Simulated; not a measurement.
The work function (top / bottom face where they differ) in a series of structures.

Cell A: a slab of Al (fcc, Fm-3m) cut along (111), 30 atoms, hexagonal cell of 5.71 Å (28.3 Å²), symmetry P-3m1 within 0.02 Å, 15.8 Å thick under 16 Å of vacuum, in-plane vectors held at the crystal's; planes from bottom to top: N | Al4 × 7 | N; added, foreign or displaced atoms, above the top plane and below the bottom plane: two times N bound to 3 Al at 1.84 Å; spin state with PBE: run without spin, k-point mesh 9×9×1.
```
Al14N
1.0
    5.71423     0.00000     0.00000
    2.85711     4.94866     0.00000
    0.00000     0.00000    31.70772
Al N
28 2
Direct
  0.00450   0.00450   0.27458
  0.16667   0.16667   0.35227
  0.83317   0.33341   0.42586
  0.00000   0.00000   0.50000
  0.16667   0.16667   0.57294
  0.83700   0.33150   0.64671
  0.99550   0.99550   0.72542
  0.00450   0.49100   0.27458
  0.16300   0.66850   0.35329
  0.83333   0.83333   0.42706
  0.00000   0.50000   0.50000
  0.16683   0.66659   0.57414
  0.83333   0.83333   0.64773
  0.99550   0.50900   0.72542
  0.49100   0.00450   0.27458
  0.66850   0.16300   0.35329
  0.33341   0.33341   0.42586
  0.50000   0.00000   0.50000
  0.66659   0.16683   0.57414
  0.33150   0.33150   0.64671
  0.50900   0.99550   0.72542
  0.50000   0.50000   0.28399
  0.66850   0.66850   0.35329
  0.33341   0.83317   0.42586
  0.50000   0.50000   0.50000
  0.66659   0.66659   0.57414
  0.33150   0.83700   0.64671
  0.50000   0.50000   0.71601
  0.16667   0.16667   0.74844
  0.83333   0.83333   0.25156
```

Cell B: a slab of composition Al14N2 built on Al (fcc, Fm-3m) (111), with 12 atoms on that crystal's sites, 16 atoms, oblique cell of 5.71 × 2.86 Å (14.1 Å²), symmetry P2/m within 0.02 Å, 15.8 Å thick under 16 Å of vacuum, in-plane vectors held at the crystal's; planes from bottom to top: AlN | Al | Al2 × 5 | Al | AlN; foreign atoms: two times N bound to 3 Al at 1.79–1.81 Å; spin state with PBE: run without spin, k-point mesh 9×18×1.
```
Al7N
1.0
    5.71423     0.00000     0.00000
    1.42856     2.47433     0.00000
    0.00000     0.00000    31.70772
Al N
14 2
Direct
  0.05539   0.94461   0.26196
  0.16535   0.33465   0.35111
  0.83772   0.66228   0.42654
  0.00000   0.00000   0.50000
  0.16228   0.33772   0.57346
  0.83465   0.66535   0.64889
  0.94461   0.05539   0.73804
  0.52371   0.97629   0.27773
  0.66949   0.33051   0.35335
  0.33673   0.66327   0.42548
  0.50000   0.00000   0.50000
  0.66327   0.33673   0.57452
  0.33051   0.66949   0.64665
  0.47629   0.02371   0.72227
  0.15115   0.34885   0.74836
  0.84885   0.65115   0.25164
```

Cell C: a slab of composition Al7N2 built on Al (fcc, Fm-3m) (111), with 5 atoms on that crystal's sites, 9 atoms, hexagonal cell of 2.86 Å (7.1 Å²), symmetry P-3m1 within 0.02 Å, 16.1 Å thick under 16 Å of vacuum, in-plane vectors held at the crystal's; planes from bottom to top: AlN | Al × 5 | AlN, in three parts with no bond between them, 3.1 Å apart at the widest; foreign atoms: two times N bound to 3 Al at 1.67 Å; spin state with PBE: run without spin, k-point mesh 18×18×1.
```
Al7N2
1.0
    2.85711     0.00000     0.00000
    1.42856     2.47433     0.00000
    0.00000     0.00000    31.70772
Al N
7 2
Direct
  0.00000   0.00000   0.25348
  0.33333   0.33333   0.35173
  0.66667   0.66667   0.42641
  0.00000   0.00000   0.50000
  0.33333   0.33333   0.57359
  0.66667   0.66667   0.64827
  0.00000   0.00000   0.74652
  0.33333   0.33333   0.75420
  0.66667   0.66667   0.24580
```

Plane-wave PAW calculations with the program, its PAW set soft_1, cutoff 420 eV. The structures are at rest with PBE, within the held lattices. Neutral cells; Fermi-Dirac smearing of at most 0.10 eV in the solids, energies taken to zero width. Larger cells are relaxed from a start prepared with the learned potential CHGNet till forces fall under 0.03 eV/Å, which some starts already meet. Cells are local rest points, mostly with their start's symmetry. No correction for cell size. A dispersion term ran beside these levels; it doesn't touch the electrons. Vacuum level less Fermi level; the slabs are metallic.

Give the work function (top / bottom face where they differ) (eV) at the level PBE, cell by cell.


```
system   PBE
------  ----
A       4.60
B       4.74
C       5.49
```

With PBE the top face's value is lowest for A and highest for C.
